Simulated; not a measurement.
The reference is Yb in the fcc (Cu type) structure (space group Fm-3m, No. 225; a = 5.223 Å). Axes: x, y, z lie along the cube axes.

The values are results of plane-wave PAW DFT at the PBE level (unnamed code 420 eV), no spin-orbit coupling, earlier PAW set, not measurements.

Before the change:

| Quantity | Result |
|---|---|
| Shortest interatomic distance | 3.693 Å |
| Band gap | zero |

It is then changed as follows: a free-standing slab of 2 layers (2 atoms, 1 a layer) is cut normal to [111], with 15 Å of vacuum and the in-plane cell held at bulk.

Q: What does the calculation give for the excess energy per area of both faces after the change?

A: The excess energy per area of both faces (slab less bulk energy over the cell's area: twice a surface energy) comes out as 1.16 J/m².

Q: What happens to the shortest interatomic distance?

A: The shortest interatomic distance falls by 0.116 Å, from 3.693 Å to 3.577 Å.

Q: What does the calculation give for the band gap after the change?

A: The band gap is still zero.

The state of the 4f shell was not checked for lower solutions. The excess energy carries the mismatch between the slab's and the bulk's meshes. No phonon test of stability was made. Seeded moments were not kept for the base. All final runs are without spin polarisation. Gaps under 0.05 eV, about the width of the smearing, are given as zero.
